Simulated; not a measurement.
Rock-salt BN (model structure) was calculated with PBE (plane waves, PAW).

Run with plane-wave cutoff 500 eV, 20×20×20 k mesh, Fermi–Dirac smearing 0.05 eV, scalar-relativistic PAW data made under PBE.

Cell (relaxed at this level):

Space group Fm-3m (No. 225); a = b = c = 3.503 Å, α = β = γ = 90.00°

| atom | site | symmetry | x | y | z |
|---|---|---|---|---|---|
| B | 4a | m-3m | 0.0000 | 0.0000 | 0.0000 |
| N | 4b | m-3m | 0.5000 | 0.5000 | 0.5000 |
(The calculation used a cell of 2 atoms; values per cell refer to that cell.)

**Question.** Estimate the band gap that the calculation returns.

**Answer.** 
* **band gap**: 1.15 eV (on the SCF k mesh)

Note: the relaxation could raise the start's symmetry but not lower it, so the cell can be a saddle point.

Cost on a shared machine: roughly 26 core-seconds.

A model structure was made by putting elements into a prototype or built by hand; it is no filed structure, need not be a known phase, and can be a saddle point held by its symmetry.

The program is a first-principles code.
